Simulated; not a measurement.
```
SrC2OSi2
1.0
    6.19408    -0.00004    -0.04631
    3.09697     5.36435    -0.03795
    2.62740     1.26253    28.24232
C Si O Sr
24 24 12 12
Cartesian
  2.82716   0.09878   1.99536
  5.88074   0.11028   1.97701
  4.34539   2.74844   1.97793
  7.44903   2.77307   1.95533
  2.81680   3.67440   4.52881
  5.92072   3.67034   4.50325
  1.27829   0.99886   4.55198
  4.36939   0.99163   4.53006
  5.93524   1.89014   7.03562
  2.85368   1.90137   7.07542
  7.48027   4.57298   7.02053
  4.38758   4.57664   7.04546
  5.94606   5.48778   9.55220
  9.03511   5.46982   9.53018
  4.45404   2.81743   9.62746
  7.49846   2.77445   9.52412
  9.05730   3.63354  11.97620
  6.15693   3.79253  12.19802
  7.45488   0.97546  12.12103
  4.39292   1.04857  12.10177
  5.58275   1.42779  14.89197
  2.53419   1.71529  14.70835
  6.80788   4.13301  13.69941
  3.95587   4.33198  14.59291
  7.45194   4.53121   1.21274
  4.34892   4.56148   1.77804
  5.91502   1.89895   1.23076
  2.76945   1.88428   1.25285
  4.36249   2.77432   3.90773
  7.46289   2.77907   3.83963
  5.91844   5.46068   3.88875
  9.01025   5.46633   3.86910
  1.29379   1.00277   6.46023
  4.38496   0.99627   6.43984
  2.83458   3.68199   6.43416
  5.93032   3.67661   6.40793
  7.48785   4.57411   8.92413
  4.40034   4.58424   8.95338
  5.94833   1.89188   8.93737
  2.88079   1.91462   8.98677
  4.49547   2.84561  11.58175
  7.52106   2.75486  11.40873
  5.94865   5.51398  11.44505
  9.01968   5.45146  11.43243
  7.21436   0.74218  14.06197
  4.06531   0.74099  13.93324
  8.71162   3.46585  13.82028
  5.54652   3.43964  14.89041
  8.71192   6.23316  16.22375
  2.62075   2.00175  16.14945
  5.94316   3.89588  16.46255
  4.82702   2.16918  19.29341
  7.93723   4.02064  19.18792
  4.82866   5.80990  19.25458
 10.01689   4.00664  22.27534
  6.91473   5.79451  22.27806
  6.92159   2.22569  22.30410
  8.94070   5.80859  25.33247
  9.03771   2.17179  25.34355
  5.94334   4.07278  25.36015
  3.63003   4.08935  17.21869
  6.82808   5.81831  17.62098
  6.91312   2.19860  17.73981
  8.97172   5.76874  20.60720
  2.79546   2.24051  20.66805
  5.84370   4.00591  20.60100
  4.86258   2.21490  23.69534
  7.95197   4.02310  23.66962
 11.07073   5.80161  23.63858
 10.04879   4.02317  26.68767
  6.95438   5.80990  26.80586
  6.95222   2.23401  26.70691
```

The first 48 atoms are the substrate (SiC-3C), the rest the film (SrO-rs).

Methods: PBE (plane waves to 420 eV, PAW); HSE06 (plane waves to 420 eV, PAW). Geometries and values that name no level are of the first. No spin–orbit coupling; PBE gaps are too small against experiment. Its k-point mesh 4×4×1, Fermi–Dirac width 0.05 eV. HSE06 ran on meshes of its own (7×7×7, 3×3×5); its edges and gaps are taken over the mesh and over extra points off it, mostly where PBE has its edges.

Task: Describe the bonding at the interfaces and give the band alignment.

Result: A periodic stack without vacuum, rock-salt SrO (1 1 1) on 3C silicon carbide (1 1 1) (film strained to the substrate, faces as cut): substrate slab C24Si24, film O12Sr12, surface cells [[0, -2], [2, -2]] and [[1, -2], [2, -1]], film strained by -2.6 and -2.6 %, faces Si/C and O/Sr as cut (like faces can put a slab off its formula).
```
Property                                                                                                                                                        Value
-----------------------------------------------------------------------------------------------------------------------------  --------------------------------------
interface area                                                                                                                                                33.2 Å²
period                                                                                                                                                        28.26 Å
gaps between the outermost planes at the two interfaces                                                                                               1.23 and 2.67 Å
Si–Sr contacts across the interfaces within 1.22 times the sum of covalent radii                                                                      10, mean 3.31 Å
C–O contacts across the interfaces within 1.22 times the sum of covalent radii                                                                         2, mean 1.48 Å
C–Sr contacts across the interfaces within 1.22 times the sum of covalent radii                                                                        2, mean 2.95 Å
O–Si contacts across the interfaces within 1.22 times the sum of covalent radii                                                                        1, mean 1.68 Å
two interfaces                                                                                                                 unlike, so that offsets are their mean
valence offset, film less substrate (PBE, at the middle of a substrate layer that carries a field)                                                           -1.68 eV
valence offset, film less substrate (HSE06 edges on the PBE line-up, at the middle of a substrate layer that carries a field)                                -2.14 eV
conduction offset (HSE06 edges on the PBE line-up, at the middle of a substrate layer that carries a field)                                                  +0.36 eV
spin-polarised check at this geometry                                                                                                 keeps a moment, energy -0.01 eV
slope of the mean potential energy in the substrate                                                                                                    +5.6 MV/cm × e
```
